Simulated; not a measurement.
Data:

```yaml
crystal:
  lattice:
    - [3.91316, 0.00000, 0.00000]
    - [0.00000, 3.91316, 0.00000]
    - [0.00000, 0.00000, 3.91316]
  atoms:
    - { symbol: La, position: [0.50000, 0.50000, 0.50000] }
    - { symbol: Al, position: [0.00000, 0.00000, 0.00000] }
    - { symbol: O, position: [0.00000, 0.50000, 0.00000] }
    - { symbol: O, position: [0.50000, 0.00000, 0.00000] }
    - { symbol: O, position: [0.00000, 0.00000, 0.50000] }
```

No spin polarisation.

Method: PBE (PAW; 420 eV plane waves; no spin-orbit coupling), earlier PAW set. k-mesh 9×9×9 (Γ-centred); smearing 0.05 eV (Fermi–Dirac).

Predict the space group and pressure.


- Space group = Pm-3m (No. 221)
- Pressure = -12.74 GPa

The cells carry an imposed strain or load. No phonon test of stability was made. The cell was made from LaAlO3 in the cubic perovskite structure (space group Pm-3m, No. 221) by this change: isotropic strain +2.65 %. Many cubic perovskites are stable only at high temperature; tilts and polar distortions were not tested.
